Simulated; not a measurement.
BeS: response to strain

Consider BeS in the zinc blende structure (space group F-43m, No. 216; a = 4.876 Å). Axes: x, y, z lie along the cube axes.

Strains are applied to the cell and any free atomic positions relax.

The values are results of PBE (plane waves to 420 eV, PAW, no SOC), not measurements.

Candidates:
(a) uniaxial strain ε_zz = +1.50 %
(b) uniaxial strain ε_zz = −1.50 %
(c) uniaxial strain ε_zz = −0.50 %
(d) uniaxial strain ε_zz = −1.00 %

Before the change:

```
Property    Value
--------  -------
Band gap  3.15 eV
```

**Question.** Order them by band gap, highest first.

**Answer.** (a) uniaxial strain ε_zz = +1.50 % (3.11 eV), (c) uniaxial strain ε_zz = −0.50 % (3.09 eV), (d) uniaxial strain ε_zz = −1.00 % (3.04 eV), (b) uniaxial strain ε_zz = −1.50 % (2.98 eV)

Stability against distortions was not tested.

The program is a code for electronic structure.
